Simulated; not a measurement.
Cell and atoms of amorphous Zr₂₀O₄₃W:

```yaml
crystal:
  lattice:
    - [9.54335, -0.02079, 0.19150]
    - [-0.02079, 9.50079, 0.04033]
    - [0.19150, 0.04033, 9.13333]
  atoms:
    - { symbol: Zr, position: [0.41549, 0.56329, 0.60208] }
    - { symbol: Zr, position: [0.14075, 0.70938, 0.78864] }
    - { symbol: Zr, position: [0.05441, 0.26256, 0.29110] }
    - { symbol: Zr, position: [0.80269, 0.84395, 0.99255] }
    - { symbol: Zr, position: [0.38377, 0.17567, 0.35882] }
    - { symbol: Zr, position: [0.71403, 0.14585, 0.16888] }
    - { symbol: Zr, position: [0.66595, 0.73668, 0.31283] }
    - { symbol: Zr, position: [0.23297, 0.51717, 0.09542] }
    - { symbol: Zr, position: [0.04937, 0.62911, 0.41045] }
    - { symbol: Zr, position: [0.97888, 0.02289, 0.53826] }
    - { symbol: Zr, position: [0.11056, 0.06092, 0.91182] }
    - { symbol: Zr, position: [0.58920, 0.93588, 0.64863] }
    - { symbol: Zr, position: [0.28714, 0.87609, 0.49042] }
    - { symbol: Zr, position: [0.80230, 0.53642, 0.69843] }
    - { symbol: Zr, position: [0.55463, 0.58059, 0.97576] }
    - { symbol: Zr, position: [0.87865, 0.51169, 0.08056] }
    - { symbol: Zr, position: [0.36985, 0.84594, 0.14136] }
    - { symbol: Zr, position: [0.43781, 0.19510, 0.94854] }
    - { symbol: Zr, position: [0.70338, 0.40389, 0.39524] }
    - { symbol: Zr, position: [0.17894, 0.32071, 0.64653] }
    - { symbol: O, position: [0.05252, 0.42034, 0.50285] }
    - { symbol: O, position: [0.16226, 0.91310, 0.68891] }
    - { symbol: O, position: [0.36307, 0.34707, 0.53137] }
    - { symbol: O, position: [0.49842, 0.10682, 0.14333] }
    - { symbol: O, position: [0.15440, 0.15718, 0.47696] }
    - { symbol: O, position: [0.57713, 0.14066, 0.77601] }
    - { symbol: O, position: [0.78761, 0.06000, 0.65200] }
    - { symbol: O, position: [0.22364, 0.68869, 0.22814] }
    - { symbol: O, position: [0.24716, 0.50736, 0.74370] }
    - { symbol: O, position: [0.26611, 0.31706, 0.23797] }
    - { symbol: O, position: [0.74839, 0.33985, 0.61233] }
    - { symbol: O, position: [0.58176, 0.54531, 0.74863] }
    - { symbol: O, position: [0.74475, 0.94273, 0.18719] }
    - { symbol: O, position: [0.66728, 0.85877, 0.83090] }
    - { symbol: O, position: [0.06099, 0.17121, 0.08966] }
    - { symbol: O, position: [0.04707, 0.48205, 0.22747] }
    - { symbol: O, position: [0.27984, 0.99169, 0.29213] }
    - { symbol: O, position: [0.77883, 0.62553, 0.91424] }
    - { symbol: O, position: [0.60109, 0.22492, 0.35398] }
    - { symbol: O, position: [0.42671, 0.03895, 0.53253] }
    - { symbol: O, position: [0.30790, 0.99541, 0.98108] }
    - { symbol: O, position: [0.35083, 0.67722, 0.97584] }
    - { symbol: O, position: [0.01806, 0.85419, 0.92898] }
    - { symbol: O, position: [0.23427, 0.66055, 0.51868] }
    - { symbol: O, position: [0.07343, 0.56630, 0.96384] }
    - { symbol: O, position: [0.83918, 0.33051, 0.22128] }
    - { symbol: O, position: [0.70664, 0.84654, 0.49121] }
    - { symbol: O, position: [0.00344, 0.16891, 0.73272] }
    - { symbol: O, position: [0.97979, 0.65562, 0.67492] }
    - { symbol: O, position: [0.57623, 0.76588, 0.09159] }
    - { symbol: O, position: [0.86955, 0.38076, 0.84432] }
    - { symbol: O, position: [0.55808, 0.55336, 0.42945] }
    - { symbol: O, position: [0.83483, 0.07487, 0.94307] }
    - { symbol: O, position: [0.90282, 0.11935, 0.36892] }
    - { symbol: O, position: [0.25825, 0.21552, 0.83054] }
    - { symbol: O, position: [0.86355, 0.70271, 0.17369] }
    - { symbol: O, position: [0.66114, 0.51556, 0.16615] }
    - { symbol: O, position: [0.04945, 0.84618, 0.43793] }
    - { symbol: O, position: [0.46181, 0.80672, 0.34080] }
    - { symbol: O, position: [0.41608, 0.40960, 0.00473] }
    - { symbol: O, position: [0.42985, 0.77878, 0.64820] }
    - { symbol: O, position: [0.66430, 0.26827, 0.97565] }
    - { symbol: O, position: [0.82598, 0.58113, 0.45104] }
    - { symbol: W, position: [0.77770, 0.20425, 0.79873] }
```

Methods: PBE, scalar-relativistic without spin-orbit coupling; r2SCAN, scalar-relativistic without spin-orbit coupling; HSE06, scalar-relativistic without spin-orbit coupling. Neutral PBE cell, which sets geometry, pressure and energy: sampling: a 2×2×2 Γ-centred mesh; Fermi-Dirac width 0.02 eV; no spin polarisation. Exact exchange is cut at the faces of this 9 Å cell, which leaves hybrid gaps a finite-size error.

A CHGNet melt-quench gave the starting glass, which DFT then relaxed. O atoms were pushed apart during the dynamics, to hinder bonds among them. The hot cell started wider than the set density and was brought back towards it in steps. It is the lowest in DFT energy of 2 quenches. It is a model cell: composition and starting density were chosen by hand, and all elements were melted together. No dispersion term was used. The simulated quench is rapid and tends to freeze in more defects than a deposited or slowly cooled glass has. A cell of this size samples the disorder only roughly. The volume was held where the preparation left it and the shape relaxed.

**Question.** Give the pressure, the energy against reference phases and the spacing of the highest filled and lowest empty levels.

**Answer.** 
```json
{
 "Pressure on a 2×2×2 Γ-centred mesh": "-2.39 GPa",
 "Largest force and stress component on that mesh (the relaxation ran on the zone centre alone)": "0.07 eV/Å and 2.4 GPa",
 "Energy relative to monoclinic ZrO2 + WO3 (P4/nmm) (lowest mix at this level among the phases computed, not always the ambient ones)": "0.170 eV/atom",
 "Gap between localised states on a 2×2×2 Γ-centred mesh (PBE)": "2.31 eV",
 "Gap between localised states at the zone centre (PBE)": "2.39 eV",
 "Gap between localised states at the zone centre (r2SCAN)": "2.67 eV",
 "Gap between localised states at the zone centre (HSE06)": "3.68 eV",
 "Distance between the nearest levels spread over more than a fifth of the atoms or a third of the atoms of their main element (six at least) (PBE, zone centre)": "3.76 eV"
}
```

**Question.** At PBE and the zone centre, how localised are the states just below and above the Fermi level (participation number: the atoms over which a state spreads)?

**Answer.** The highest filled state is spread over 11.0 atoms' worth, largest on O59, with weights by element (charge in smoothed Voronoi cells) O 0.95, Zr 0.05, W 0.00. The lowest empty state is spread over 3.4 atoms' worth, largest on W64, with weights by element (charge in smoothed Voronoi cells) W 0.53, O 0.37, Zr 0.10.

At PBE the levels at both edges of the gap are localised (band-tail or defect states), and the nearest spread-out levels lie 3.8 eV apart at the zone centre.

Cut-offs for bonds: Zr-Zr 3.41 Å, Zr-O 2.80 Å, Zr-W 3.22 Å, O-O 1.58 Å, O-W 2.51 Å, W-W 3.04 Å. Two cations that share two anions don't count as bonded, nor two that share one unless they lie closer than Zr-Zr 3.32 Å, Zr-W 3.14 Å, W-W 2.95 Å.

Added carriers, by PBE, scalar-relativistic without spin-orbit coupling on the zone centre alone. Charged cells keep the cell fixed and stand in a uniform background, with no image correction, at a width of 0.01 eV; where the count is odd the moment is locked at 1 μB, unless the neutral cell bore moments. Each starts from the undistorted neutral geometry alone. PBE's self-interaction favours spread-out carriers, so it can miss traps that a hybrid finds.

**Question.** What happens at PBE when the cell takes an extra electron and the atoms relax?

**Answer.** Relaxation lowers the charged cell by 0.36 eV. The largest moves are O53 0.10 Å, O26 0.10 Å, O31 0.08 Å, O34 0.07 Å. The level that holds the added charge spreads over 3.1 atoms' worth, most on W64 (weight 0.56): a localised (trapped) carrier, which neighbours of that atom can share. No bond crosses its cut-off with a change of over 0.15 Å (metal-metal contacts aside). Made neutral again at that geometry, the cell lies +0.38 eV from the neutral start.

**Question.** What happens at PBE when the cell takes a hole and the atoms relax?

**Answer.** Relaxation lowers the charged cell by 0.18 eV. The largest moves are O59 0.16 Å, Zr17 0.14 Å, O37 0.13 Å, O52 0.13 Å. The level that was emptied spreads over 3.4 atoms' worth, most on O59 (weight 0.39): a localised (trapped) carrier, which neighbours of that atom can share. Bonds broken: Zr17-O24. Made neutral again at that geometry, the cell lies +0.84 eV from the neutral start.
